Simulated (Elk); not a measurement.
# Short convergence ladders for Rh (Fm-3m, 1 atom in the cell)

```
Rh
1.0
    0.00000     1.90950     1.90950
    1.90950     0.00000     1.90950
    1.90950     1.90950     0.00000
Rh
1
Direct
  0.00000   0.00000   0.00000
```

Base method: Elk with PBE, all-electron FP-LAPW, Elk's shipped species files, LAPW+lo basis.

Base settings: xctype = 20; rgkmax = 8; swidth = 0.00367493 Ha; ngridk = 15 15 15; gmaxvr = 14 1/bohr; nxoapwlo = 1; rmtscf = 0.92; maxscl = 100.

**The width of Fermi-Dirac smearing**

In this ladder: ngridk = 24 24 24.

Narrow widths need finer meshes than wide ones, so the last steps can hold mesh noise.

Only energies are tabulated; the force on the single atom is zero by symmetry.

| swidth | free energy less the last step's (meV/atom) | energy extrapolated to zero width less the last step's (meV/atom) |
|---|---|---|
| 0.0367493 Ha | -1888.00 | -241.62 |
| 0.0183747 Ha | -524.07 | -37.34 |
| 0.0110248 Ha | -183.12 | -4.35 |
| 0.00734986 Ha | -69.20 | 0.55 |
| 0.00367493 Ha | 0.00 | 0.00 |

Widest swidth that holds the free energy within 5 meV/atom: not settled: the last two steps still differ by 69 meV/atom, over half the tolerance, so the ladder does not show it.

Widest swidth that holds the energy extrapolated to zero width within 2 meV/atom of the last step, with all finer ones: 0.00734986 Ha; the step before is off by 4.4 meV/atom.

The extrapolation to zero width removes most of the smearing's effect on the energy.

**The width of Methfessel-Paxton smearing**

In this ladder: ngridk = 24 24 24; stype = 1.

Narrow widths need finer meshes than wide ones, so the last steps can hold mesh noise.

Only energies are tabulated; the force on the single atom is zero by symmetry.

```tsv
swidth	total energy (no entropy term) less the last step's (meV/atom)
0.0367493 Ha	49.13
0.0183747 Ha	1.95
0.0110248 Ha	-1.08
0.00734986 Ha	-0.38
0.00367493 Ha	-0.35
0.00183747 Ha	0.00
```

Widest swidth that holds the total energy (no entropy term) within 5 meV/atom of the last step, with all finer ones: 0.0183747 Ha; the step before is off by 49 meV/atom.

On the base run: the starting cell has typed, rounded lattice constants, without a prior relaxation at this level. Its lattice was rescaled by up to half a per cent. Spin polarisation is off. Values depend on the basis (sphere radii, cutoffs, local orbitals), which need not be converged.

Left out of this page: 4 runs of the series outside the window shown, repeating another row's setting, or not comparable.
